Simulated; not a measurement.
Substrate model: alpha-Al2O3(0001), fully hydroxylated, (sqrt3 x sqrt3)R30 cell, 3 oxygen layers, lowest OH layer fixed; cell 8.3 x 8.3 Å at 120°; about 4 Å thick over the host's atoms, 18 atoms held. Method: PBE-D3(BJ) (plane waves to 420 eV, PAW). k mesh 1 x 1 x 1. The slab states are spin-polarised. No Hubbard U. Results hold for this slab, coverage and mesh. All energies are electronic energies at 0 K, without vibrations. Each state was relaxed from one prepared geometry.

End state of this step: H2O attacks the fragment of MoCl5 (twice exchanged) and HCl forms. Atoms near the product:

```
atom     x (Å)  y (Å)   z (Å)
------  ------  -----  ------
H(53)   -1.387  8.527   7.081
H(54)   -1.623  5.142   7.079
H(56)    0.792  7.177   7.077
Mo(a0)   3.974  7.196   7.611
Cl(a2)   4.440  5.333   8.916
Cl(a3)  -0.991  6.659  10.580
Cl(a4)   1.985  7.659   8.911
O(c0)    5.065  8.387   8.595
H(c1)    0.164  6.790   9.980
H(c2)    4.774  8.861   9.399
```

Question: What energy does it take to move HCl into the gas, one a cell, with the surface relaxed behind it, and what are its closest contacts before it leaves?

Answer: 0.28 eV. Its closest contacts, periodic images included: H(c1)...Cl(a4) 2.28 Å, Cl(a3)...H(c2) of the neighbouring cell 2.67 Å, H(c1)...H(56) 2.99 Å.

Here MoCl5 is the monomer.
